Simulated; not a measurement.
rock salt NaI, (001) cell, strained to KBr (held in plane at the lattice of KBr): strain +2.64 and +2.64 % in plane, -1.36 % along the normal after relaxing.

```yaml
crystal:
  lattice:
    - [4.73939, 0.00000, 0.00000]
    - [0.00000, 4.73939, 0.00000]
    - [0.00000, 0.00000, 6.44098]
  atoms:
    - { symbol: Na, position: [0.00000, 0.00000, 0.00000] }
    - { symbol: I, position: [0.50000, 0.50000, 0.00000] }
    - { symbol: Na, position: [0.50000, 0.50000, 0.50000] }
    - { symbol: I, position: [0.00000, 0.00000, 0.50000] }
```

Levels used, each named beside its values: PBE (plane waves to 420 eV, PAW); r2SCAN (plane waves to 500 eV, PAW); PBE with spin-orbit coupling (plane waves to 420 eV, PAW); HSE06 (plane waves to 420 eV, PAW). Geometries and values that name no level are of the first. Values not marked SOC have no spin–orbit coupling; PBE gaps are too small against experiment. Its k-point mesh 7×7×5, Fermi–Dirac width 0.01 eV. HSE06 ran on meshes of its own (4×4×3); its edges and gaps are taken over the mesh and over extra points off it, mostly where PBE has its edges.

All levels ran on one geometry.

```
level     mesh  gap (eV)  valence edge over the mean potential (eV)  conduction edge (eV)
-------  -----  --------  -----------------------------------------  --------------------
PBE      7×7×5      3.47                                      -1.50                  1.96
r2SCAN   7×7×5      4.23                                      -1.83                  2.39
HSE06    4×4×3         …                                          …                     …
PBE+SOC  7×7×5      3.13                                      -1.17                  1.97
```

Fill in the missing entries.


- HSE06, gap (eV): 4.48
- HSE06, valence edge over the mean potential (eV): -2.20
- HSE06, conduction edge (eV): 2.28
